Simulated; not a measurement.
Base system: KCl in the rock salt structure (space group Fm-3m, No. 225; a = 6.381 Å). Axes: x, y, z lie along the cube axes.

Structures relaxed with PBE, no spin-orbit coupling.

Base:

Simulated powder pattern, Cu Kα1, λ = 1.54056 Å (kinematic, ideal powder, no thermal factors, no anomalous dispersion; the 10 strongest lines at most, above 2 %, up to 2θ = 90°):

```tsv
2θ (°)	I/Imax (%)	hkl
27.94	100	(200)
39.93	68	(220)
49.44	22	(222)
57.74	9.9	(400)
65.35	26	(420)
72.51	19	(422)
86.13	6.1	(440)
```

The change: biaxial strain +0.34 %, plane normal [111], relaxed out of plane (Cartesian); in-plane vectors clamped, the third vector and the atoms free.

### Question
Predict the new powder pattern.

### Answer

Simulated powder pattern, Cu Kα1, λ = 1.54056 Å (kinematic, ideal powder, no thermal factors, no anomalous dispersion; the 10 strongest lines at most, above 2 %, up to 2θ = 90°):

| 2θ (°) | I/Imax (%) | hkl |
|---|---|---|
| 27.91 | 100 | (200) |
| 39.79 | 34 | (2 0 -2) |
| 39.97 | 34 | (220) |
| 49.30 | 17 | (2 2 -2) |
| 49.60 | 5.5 | (222) |
| 57.67 | 9.9 | (400) |
| 65.13 | 13 | (4 0 -2) |
| 65.38 | 13 | (420) |
| 72.22 | 4.8 | (2 2 -4) |
| 72.34 | 9.5 | (4 2 -2) |

The indices refer to the base's conventional cell; one index is shown for lines that coincide. The space group is now R-3m (No. 166).

Whether these cells are dynamically stable was not tested.
